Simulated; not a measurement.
```yaml
crystal:
  lattice:
    - [3.82388, 0.00000, 0.00000]
    - [-1.91194, 3.31158, 0.00000]
    - [0.00000, 0.00000, 27.46000]
  atoms:
    - { symbol: Se, position: [0.66667, 0.33333, 0.33215] }
    - { symbol: Sn, position: [0.00000, 0.00000, 0.39044] }
    - { symbol: Se, position: [0.33333, 0.66667, 0.44878] }
    - { symbol: Se, position: [0.66667, 0.33333, 0.55119] }
    - { symbol: Sn, position: [0.33333, 0.66667, 0.60963] }
    - { symbol: Se, position: [0.00000, 0.00000, 0.66781] }
```

Values marked by level come from PBE+D3(BJ) (plane waves to 420 eV, PAW); PBE (plane waves to 420 eV, PAW); r2SCAN (plane waves to 500 eV, PAW); PBE+D3(BJ) with spin-orbit coupling (plane waves to 420 eV, PAW); HSE06 (plane waves to 420 eV, PAW). Geometries and values that name no level are of the first. Values not marked SOC have no spin–orbit coupling. Its k-point mesh 9×9×1, Fermi–Dirac width 0.01 eV. HSE06 ran on meshes of its own (9×9×1); its edges and gaps are taken over the mesh and over extra points off it, mostly where PBE has its edges. A dipole correction is on.

**Question.** Name the layers and their stacking, and give its binding and gap.

**Answer.** 2 layers of SnSe2, started at antiparallel, shifted by (1/3,2/3) (SnSe2 octahedral (1T); facing atoms over hollows or bridges).
- step of the vacuum level across the stack (top less bottom): -0.03 eV
- interaction energy of the frozen layers: -22.0 meV/Å²
- interaction energy without the D3 term at this geometry: +4.0 meV/Å²
- interaction energy at r2SCAN, without a dispersion term, at this geometry: -0.8 meV/Å²
- r2SCAN gap over the mesh and listed points off it: 0.88 eV
- spacing and interaction energy when relaxed at plain PBE (a flat surface, so the spacing is loose): 3.9 Å and -0.8 meV/Å²
- PBE gap over the mesh and listed points off it: 0.62 eV, indirect (lowest direct gap 0.90 eV)
- valence and conduction edges under the vacuum level of the lower face: 5.92 and 5.30 eV
- HSE06 gap at the same geometry: 1.21 eV
- PBE+SOC gap at the same geometry: 0.59 eV
